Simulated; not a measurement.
Results of PBEsol (plane waves, PAW) for AlSiCN (P3m1, No. 156, 4 atoms in the cell; start mp-1227998).

Run with plane-wave cutoff 520 eV, 12×12×8 k mesh (along the axes of the cell as run), perturbation theory, scalar-relativistic PAW data made under PBE.

Cell (relaxed at this level):

Space group P3m1 (No. 156); a = 3.0940 Å, b = 3.0940 Å, c = 5.0270 Å, α = 90.00°, β = 90.00°, γ = 120.00°

| atom | site | symmetry | x | y | z |
|---|---|---|---|---|---|
| Al | 1b | 3m. | 0.3333 | 0.6667 | 0.5072 |
| Si | 1c | 3m. | 0.6667 | 0.3333 | 0.9973 |
| C | 1b | 3m. | 0.3333 | 0.6667 | 0.1085 |
| N | 1c | 3m. | 0.6667 | 0.3333 | 0.6370 |

### Question
Give the computed high-frequency dielectric constant (mean over three axes) and dielectric constant ε0 (ions relaxed) (mean over three axes).

### Answer

* **high-frequency dielectric constant (mean over three axes)**: 5.84
* **dielectric constant ε0 (ions relaxed) (mean over three axes)**: 10.0

Note: the relaxation kept the start's symmetry. Phonons at this level show no imaginary modes at Γ, M, K, A, L and H, so the cell is no saddle point towards distortions at these wavevectors.

It cost roughly 21 core-minutes of CPU time.

A start named mp-… is a Materials Project structure, which need not be a measured phase.
